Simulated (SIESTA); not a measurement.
A user runs SIESTA on ZrSiO4 (I4_1/amd, 12 atoms in the cell) and asks whether the run is sound. The aim is a self-consistent single point with DFT, GGA PBE, numerical atomic orbitals DZP, PseudoDojo PBE standard norm-conserving potentials (rewritten from UPF to PSML).

Cell that was meant: a = 5.5473 Å, b = 5.5473 Å, c = 5.5473 Å, α = 106.90°, β = 106.90°, γ = 114.74°.

Part of the input:

```
XC.authors                   PBE
PAO.BasisSize                DZP
PAO.EnergyShift              0.01 Ry
MeshCutoff                   30 Ry
%block kgrid.MonkhorstPack
    4   0   0  0.0
    0   4   0  0.0
```

Output (repeated stretches shortened):

```
reinit: Reading from file input.fdf

reinit: System Name: ZrSiO4
reinit: System Label: zrsio4

   [... lines left out ...]
        3.303500   -3.303500    2.991000
        3.303500    3.303500   -2.991000

outcell: Cell vector modules (Ang)   :    5.547279    5.547279    5.547279
outcell: Cell angles (23,13,12) (deg):    106.9010    106.9010    114.7439
outcell: Cell volume (Ang**3)        :    130.5645
new_DM -- step:     1
Initializing Density Matrix...

Attempting to read DM from file... Failed...
DM filled with atomic data:

InitMesh: MESH = 16 x 16 x 16 = 4096
InitMesh: Mesh cutoff (required, used) =    30.000    32.416 Ry

stepf: Fermi-Dirac step function
        iscf     Eharris(eV)        E_KS(eV)     FreeEng(eV)     dDmax    Ef(eV) dHmax(eV)
   scf:    1    -6653.400822    -6659.742819    -6659.742819  1.656343 -3.836555  7.001808
   scf:    2    -6665.118922    -6662.985550    -6662.985550  0.123238 -5.468688  2.823459
   scf:    3    -6663.578214    -6663.413980    -6663.413980  0.067282 -4.771845  0.516808
   scf:    4    -6663.455075    -6663.447720    -6663.447720  0.026184 -5.009625  0.411230
   scf:    5    -6663.467886    -6663.460172    -6663.460172  0.008500 -5.115987  0.117825
   scf:    6    -6663.458676    -6663.460675    -6663.460675  0.006537 -5.192323  0.102979
   scf:    7    -6663.461995    -6663.461608    -6663.461608  0.002474 -5.157887  0.007539
   scf:    8    -6663.461339    -6663.461524    -6663.461524  0.001053 -5.142548  0.032761
   scf:    9    -6663.461654    -6663.461615    -6663.461615  0.000835 -5.152961  0.002912
   scf:   10    -6663.461614    -6663.461615    -6663.461615  0.000032 -5.152622  0.003853
   scf:   11    -6663.461616    -6663.461616    -6663.461616  0.000105 -5.154019  0.000071
   scf:   12    -6663.461616    -6663.461616    -6663.461616  0.000003 -5.153995  0.000007
SCF Convergence by DM+H criterion
max |DM_out - DM_in|         :     0.0000026007
max |H_out - H_in|      (eV) :     0.0000074163
SCF cycle converged after 12 iterations

Using DM_out to compute the final energy and forces

siesta: E_KS(eV) =            -6663.4616

siesta: E_KS - E_eggbox =     -6663.4616

siesta: Atomic forces (eV/Ang):
     1    0.009678   -0.009679   -0.000000
     2   -0.009679    0.009679   -0.000000
     3   -0.027011    0.027010   -0.000001
     4    0.027011   -0.027011    0.000002
     5    0.841630  -34.434598  -68.154037
     6   35.478533    0.070874  -68.506247
     7    0.070874   35.478533  -68.506247
     8  -34.434598    0.841630  -68.154037
     9   -0.841630   34.434610   68.154038
    10   34.434608   -0.841630   68.154028
   [... lines left out ...]
siesta: FreeEng =     -6663.461616
siesta: Cell volume =        130.564475 Ang**3
siesta:        1834.06132421      -1022.06351237  kBar
   [... lines left out ...]
     2     1.061464   10.938536  Zr
     3     0.312843    3.687157  Si
     4     0.312842    3.687158  Si
     5    -0.346240    6.346240  O
     6    -0.340914    6.340914  O
     7    -0.340914    6.340914  O
     8    -0.346240    6.346240  O
     9    -0.346240    6.346240  O
    10    -0.346239    6.346239  O
    11    -0.340914    6.340914  O
    12    -0.340913    6.340913  O
 Total    -0.000000
```

Problem. Is anything amiss in this input, and did it matter?

Solution. The run is not sound. The fault is a real-space grid far too coarse for these potentials and orbitals. MeshCutoff sets the grid on which SIESTA represents the density and integrates the potential terms; it leaves the DZP basis itself unchanged. On so coarse a grid these integrals are wrong, and with them the energy, forces and stress. To fix it, raise MeshCutoff and check convergence. The run converged in 12 iterations without an error; against the sound input the free energy goes down by 5.35 eV/atom, the pressure goes from 9.04 to 183.4 GPa, the largest force goes from 0.691 to 77.15 eV/Å and the gap on the mesh goes from 4.435 to 3.879 eV.

The sound input it was made from differs as follows (other fixes are possible):
```diff
-MeshCutoff                   30 Ry
+MeshCutoff                   350 Ry
```

With that input, the run converged in 11 iterations: free energy E − TS -6599.2599 eV; top of the valence band (on the code's own zero) -7.25 eV; gap on the k-point mesh 4.43 eV; pressure 9.04 GPa; largest force (vector length) 0.691 eV/Å (DFT, GGA PBE, numerical atomic orbitals DZP, PseudoDojo PBE standard norm-conserving potentials (rewritten from UPF to PSML)).

On the sound input: the starting cell comes from a database of published, mostly measured structures (it also holds non-ambient and calculated ones), without a prior relaxation at this level. Values carry the incompleteness of an atom-centred basis. With a pressure of about 9 GPa the cell is away from its equilibrium volume at this level.
